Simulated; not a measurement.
Start from CuI in the zinc blende structure (space group F-43m, No. 216; a = 6.079 Å). Axes: x, y, z lie along the cube axes.

Structures relaxed with DFT with PBE, PAW potentials and a 420 eV plane-wave cutoff, scalar-relativistic without spin-orbit coupling.

Base:

Simulated powder pattern, Co Kα, λ = 1.79026 Å (kinematic, ideal powder, no thermal factors, no anomalous dispersion; the 10 strongest lines at most, above 2 %, up to 2θ = 90°):

| 2θ (°) | I/Imax (%) | hkl |
|---|---|---|
| 29.55 | 100 | (111) |
| 34.26 | 7.7 | (200) |
| 49.23 | 68 | (220) |
| 58.47 | 44 | (311) |
| 61.34 | 2.0 | (222) |
| 72.17 | 11 | (400) |
| 79.86 | 18 | (331) |
| 82.38 | 3.0 | (420) |

Now apply this change: the symmetric strain tensor [0.0118 -0.0081 -0.0051; -0.0081 0.0106 -0.0140; -0.0051 -0.0140 0.0228]; the atoms relax in the strained cell.

### Question
Where do the lines fall after the change?

### Answer

Simulated powder pattern, Co Kα, λ = 1.79026 Å (kinematic, ideal powder, no thermal factors, no anomalous dispersion; the 10 strongest lines at most, above 2 %, up to 2θ = 90°):

| 2θ (°) | d (Å) | I/Imax (%) | hkl |
|---|---|---|---|
| 28.78 | 3.602 | 99 | (-1 1 1) |
| 28.90 | 3.587 | 100 | (111) |
| 29.12 | 3.560 | 100 | (1 1 -1) |
| 29.65 | 3.499 | 100 | (1 -1 1) |
| 47.67 | 2.215 | 48 | (022) |
| 48.08 | 2.197 | 47 | (220) |
| 48.24 | 2.191 | 46 | (2 0 -2) |
| 48.62 | 2.175 | 45 | (2 -2 0) |
| 49.08 | 2.155 | 44 | (202) |
| 49.10 | 2.155 | 44 | (0 2 -2) |

The indices refer to the base's conventional cell; one index is shown for lines that coincide. The space group is now P1 (No. 1).

Stability against distortions was not tested. The final runs are not spin-polarised.
